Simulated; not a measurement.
Consider GeS in the GeS type structure (space group Pnma, No. 62; a = 10.098 Å, b = 3.644 Å, c = 4.020 Å; layered, stacked along the Cartesian x axis). Axes: x, y, z lie along a, b, c of the conventional cell.

The change: the cell is compressed by 3.02 % along y with no lateral relaxation; the atoms relax in the strained cell.

Levels (PAW, earlier PAW set): PBEsol-D3(BJ) (420 eV, no spin-orbit coupling); HSE06 (420 eV, scalar-relativistic without spin-orbit coupling).

The geometry is relaxed with PBEsol-D3(BJ).

| Property | Value |
|---|---|
| PBEsol-D3(BJ) lowest conduction level above the VBM at special points | Γ 0.10 eV; Y 0.62 eV; U 1.19 eV |

**Question.** How does going to HSE06 change the lowest conduction level above the VBM at special points?

**Answer.** The lowest conduction level above the VBM at special points goes from Γ 0.10 eV; Y 0.62 eV; U 1.19 eV to Γ 0.46 eV; Y 1.03 eV; U 1.64 eV.

Single points use the geometry relaxed with PBEsol-D3(BJ). The hybrid gap comes from the SCF mesh plus the semilocal run's edge points and a few special points and is an upper bound. The levels and masses belong to the bands next to the band gap. No phonon test of stability was made. The program warned that a D3 coordination switch lies within reach, so dispersion energies are less smooth here.
